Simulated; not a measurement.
We look at the energy of one form of B4C over another. The value is E(A) − E(B), in meV per atom.

A: B4C (Cm), 15 atoms in the cell; this is a cell whose start was taken from, or built on, an entry of a structure database, and that this text hasn't matched to a measured one, k-point mesh 8×8×8 on the run's own vectors.
```
CELL_PARAMETERS angstrom
     -4.39451     2.78616     0.02718
     -4.39451    -2.78616     0.02718
     -2.57333     0.00000     4.48249
ATOMIC_POSITIONS crystal
  C  0.18659 0.18659 0.69270
  B  0.80779 0.80779 0.31045
  B  0.19493 0.68277 0.19779
  B  0.80522 0.31836 0.80172
  B  0.68277 0.19493 0.19779
  B  0.31836 0.80522 0.80172
  B  0.00777 0.00777 0.32447
  B  0.99686 0.99686 0.66576
  B  0.00527 0.33086 0.00464
  B  0.99865 0.67378 0.98809
  B  0.33086 0.00527 0.00464
  B  0.67378 0.99865 0.98809
  C  0.37135 0.37135 0.40336
  C  0.62168 0.62168 0.61184
  B  0.49813 0.49813 0.50692
```

B: B4C (Cm), 15 atoms in the cell; this is a cell whose start was taken from, or built on, an entry of a structure database, and that this text hasn't matched to a measured one, k-point mesh 8×8×8 on the run's own vectors.
```
CELL_PARAMETERS angstrom
     -4.38778     2.80265    -0.05061
     -4.38778    -2.80265    -0.05061
     -2.48838     0.00000     4.40091
ATOMIC_POSITIONS crystal
  B  0.19128 0.19128 0.68469
  B  0.80815 0.80815 0.31565
  B  0.19732 0.68411 0.19724
  B  0.80465 0.31312 0.80169
  B  0.68411 0.19732 0.19724
  B  0.31312 0.80465 0.80169
  C  0.00458 0.00458 0.32137
  B  0.99330 0.99330 0.65886
  B  0.00365 0.32560 0.01178
  B  0.99534 0.67053 0.99157
  B  0.32560 0.00365 0.01178
  B  0.67053 0.99534 0.99157
  C  0.38054 0.38054 0.39230
  C  0.62594 0.62594 0.61506
  B  0.50187 0.50187 0.50749
```

All numbers come from an electronic-structure code, plane waves with PAW, its PAW set soft_1, cutoff 420 eV, 500 eV for r2SCAN. The structures are at rest with PBE; other levels are single points on them. HSE06 runs on coarser k-point meshes, mended by the PBE difference between the two meshes. Neutral cells; Fermi-Dirac smearing of at most 0.05 eV in the solids, energies taken to zero width. The lattices are those relaxed with PBE, so at other levels the solids can be strained, which adds to the spread. A dispersion term (D3(BJ), or D4 for r2SCAN) was computed beside these levels and is taken off wherever the name lacks it. Static lattices, no vibrational contributions. The structures are the rest points that the relaxations reached, not proven lowest. No phonons were computed, so the higher form may be unstable once its symmetry is let go.

Estimate the value that PBE returns for this input.

35 meV/atom for A less B, so B4C (Cm) (B) lies lower.

List the value at the remaining levels and say how far they part.


```tsv
Level	value (meV/atom)	less PBE
r2SCAN	38	3
HSE06	36	1
```

The levels shown span 3 meV/atom, from PBE (35) to r2SCAN (38).
